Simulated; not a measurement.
A bare NiAl wire along [100], square section, 18 atoms a period, relaxed period 2.648 Å, atoms relaxed at each strain.

| strain | energy (meV a period) | axial force (nN) |
|---|---|---|
| -0.015 | +35.5 | -2.97 |
| +0.015 | +29.4 | +2.29 |

Level of theory: PBE (plane waves to 420 eV, PAW). Mesh 1×1×22. No spin polarisation, so a magnetic state wasn't tested. It repeats along c; a and b span vacuum. An idealised model, cut from the bulk lattice. It keeps the symmetry and period of its start, so it need not be a minimum against all distortions. Buckling under compression is shut out by symmetry and the short period. Energies are free energies at a Fermi–Dirac width of 0.05 eV, from the unstrained cell.

Largest distance between nuclei across the axis 10.3 Å.

Work out the axial stiffness dF/dε in two ways, and what it means for a modulus.

From the forces: (+2.29 − (-2.97))/0.030 = 175 nN. From the energies: (E₊ + E₋)/(ε² c) = 0.0649 eV/(0.015² × 2.648 Å) = 108.9 eV/Å = 174 nN. The two agree to within 1 %. A modulus needs an area, which is a convention at this size: a disc as wide as the nuclei (10.3 Å) gives 210 GPa, one 2.5 Å wider 136 GPa.
